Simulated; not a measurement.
Start of a relaxation of 3C silicon carbide (1 1 1) on wurtzite GaN (0 0 1) (film strained to the substrate, started from cuts of the bulks and a machine-learned relaxation; slabs Ga6N6 and C5Si5, which can lie off the formulas), prepared with a machine-learned potential:

```yaml
crystal:
  lattice:
    - [3.21848, 0.00000, -0.01371]
    - [1.60924, 2.78728, -0.04882]
    - [-0.92231, -0.88668, 28.17016]
  atoms:
    - { symbol: Ga, position: [0.81942, 0.50983, 0.05125] }
    - { symbol: Ga, position: [0.47595, 0.23120, 0.14429] }
    - { symbol: N, position: [0.80897, 0.55196, 0.11989] }
    - { symbol: N, position: [0.48704, 0.16469, 0.02954] }
    - { symbol: Ga, position: [0.80601, 0.61239, 0.23683] }
    - { symbol: Ga, position: [0.47910, 0.32328, 0.32904] }
    - { symbol: N, position: [0.81028, 0.64611, 0.30638] }
    - { symbol: N, position: [0.47125, 0.26774, 0.21328] }
    - { symbol: Ga, position: [0.83207, 0.69392, 0.42143] }
    - { symbol: Ga, position: [0.57236, 0.37331, 0.51890] }
    - { symbol: N, position: [0.88384, 0.70350, 0.49154] }
    - { symbol: N, position: [0.49499, 0.35083, 0.39869] }
    - { symbol: C, position: [0.09999, 0.64557, 0.62116] }
    - { symbol: C, position: [0.46938, 0.00407, 0.70858] }
    - { symbol: C, position: [0.82380, 0.37160, 0.79562] }
    - { symbol: C, position: [0.16091, 0.74973, 0.88261] }
    - { symbol: C, position: [0.49075, 0.13083, 0.97054] }
    - { symbol: Si, position: [0.76314, 0.30497, 0.60331] }
    - { symbol: Si, position: [0.13284, 0.66261, 0.68970] }
    - { symbol: Si, position: [0.48825, 0.02895, 0.77564] }
    - { symbol: Si, position: [0.82692, 0.40602, 0.86222] }
    - { symbol: Si, position: [0.15733, 0.78590, 0.94827] }
```

Level of theory: PBE (plane waves to 420 eV, PAW). No spin–orbit coupling; the runs are not spin-polarised. Its k-point mesh 8×8×1, Fermi–Dirac width 0.05 eV.

Held fixed: cell quantities a, b, gamma; free forces relaxed under 0.04 eV/Å.

### Question
What does it relax into, and how much energy is released?

### Answer
The energy falls by 0.665 eV, and the end has space group Cm.

```yaml
crystal:
  lattice:
    - [3.21819, -0.00037, -0.04507]
    - [1.60926, 2.78731, -0.04623]
    - [-1.19449, -0.69454, 28.67524]
  atoms:
    - { symbol: Ga, position: [0.81969, 0.50958, 0.05358] }
    - { symbol: Ga, position: [0.51709, 0.20688, 0.14559] }
    - { symbol: N, position: [0.84225, 0.53198, 0.12095] }
    - { symbol: N, position: [0.47810, 0.16786, 0.02857] }
    - { symbol: Ga, position: [0.88104, 0.57083, 0.23746] }
    - { symbol: Ga, position: [0.57841, 0.26807, 0.32933] }
    - { symbol: N, position: [0.90363, 0.59324, 0.30487] }
    - { symbol: N, position: [0.53963, 0.22927, 0.21296] }
    - { symbol: Ga, position: [0.94250, 0.63195, 0.42120] }
    - { symbol: Ga, position: [0.64029, 0.32939, 0.51394] }
    - { symbol: N, position: [0.96524, 0.65428, 0.48864] }
    - { symbol: N, position: [0.60111, 0.29041, 0.39677] }
    - { symbol: C, position: [0.01010, 0.69866, 0.62233] }
    - { symbol: C, position: [0.37250, 0.06125, 0.70988] }
    - { symbol: C, position: [0.73490, 0.42390, 0.79754] }
    - { symbol: C, position: [0.09725, 0.78655, 0.88516] }
    - { symbol: C, position: [0.45997, 0.14950, 0.97375] }
    - { symbol: Si, position: [0.66938, 0.35779, 0.59991] }
    - { symbol: Si, position: [0.03183, 0.72047, 0.68767] }
    - { symbol: Si, position: [0.39420, 0.08308, 0.77523] }
    - { symbol: Si, position: [0.75658, 0.44573, 0.86287] }
    - { symbol: Si, position: [0.11895, 0.80838, 0.95051] }
```
